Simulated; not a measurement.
The parent structure is GaSe in the beta-GaS type structure (space group P6_3/mmc, No. 194; a = 3.7048 Å, c = 15.5083 Å; layered, stacked along the Cartesian z axis).

Computed with plane-wave PAW DFT at the PBEsol-D3(BJ) level (unnamed code 420 eV), no spin-orbit coupling.

For the base:

| Quantity | Result |
|---|---|
| Band gap | 0.82 eV |
| Density | 5.36 g/cm³ |

Now apply this change: the layers are restacked (one layer a cell, next layer shifted by a/√3 one way, start R3m; a/√3 is a third of the long diagonal of a hexagonal layer's cell, and shifts in brackets are in units of the in-plane vectors) and relaxed.

Starting cell:

```xyz
4
Lattice="-1.8524 -3.2085 0.0000 -3.7048 0.0000 0.0000 -1.8524 -1.0695 -7.7542" Properties=species:S:1:pos:R:3 pbc="T T T"
Se    -1.8524    -1.0695     0.0000
Ga    -5.5572    -3.2085    -6.5749
Ga    -5.5572    -3.2085    -4.1627
Se    -3.7048    -2.1390    -2.9834
```

Question: What happens to the gap character?

Answer: The gap character (in this cell's own zone, which can be folded) is indirect, T → F.

Question: Predict the new band gap.

Answer: The band gap drops by 0.05 eV (0.82 eV → 0.77 eV).

Question: Estimate the effect on the density.

Answer: The density increases by 0.025 g/cm³ to 5.38 g/cm³.

Question: How does this affect the energy relative to the base?

Answer: The energy stays essentially unchanged.

Whether these cells are dynamically stable was not tested. Labels are those of the standard path for the cell's own space group.
